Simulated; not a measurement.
Rutile CoF2, treated with PBE (plane waves, hard PAW).

Settings: plane-wave cutoff 1050 eV, ferromagnetic start, spin-polarised with parallel moments.

Computed at the level's own relaxed cell.

### Question
Predict the equilibrium volume per atom, equilibrium lattice constant a and lattice parameter c.

### Answer

equilibrium volume per atom: 12.01 Å³/atom
equilibrium lattice constant a: 4.720 Å
lattice parameter c: 3.236 Å

Note: the magnetic order was assumed, not searched for or taken from measurement.

Static lattice: no zero-point or thermal effects.

Computing time: roughly 8 core-minutes.
